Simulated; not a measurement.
Antifluorite Na2O, treated with LDA (PAW).

Numerical settings: plane-wave cutoff 520 eV, 10×10×10 k mesh, Fermi–Dirac smearing 0.01 eV, scalar-relativistic PAW data made under PBE.

The cell has the measured lattice parameters. Conventional cell: a = 5.5500 Å, b = 5.5500 Å, c = 5.5500 Å, α = 90.00°, β = 90.00°, γ = 90.00°.

```yaml
crystal:
  lattice:
    - [0.00000, 2.77500, 2.77500]
    - [2.77500, 0.00000, 2.77500]
    - [2.77500, 2.77500, 0.00000]
  atoms:
    - { symbol: Na, position: [0.25000, 0.25000, 0.25000] }
    - { symbol: Na, position: [0.75000, 0.75000, 0.75000] }
    - { symbol: O, position: [0.00000, 0.00000, 0.00000] }
```

**Question.** List the 11 lowest band energies at Γ above −25 eV (eV, relative to the valence band maximum), grouping those that round alike.

**Answer.** At Γ: -21.82 (×3), -21.61 (×3), -14.32, -0.01 (×3), 1.89.

Note: cell and atoms aren't relaxed at this level (pressure -3.8 GPa).
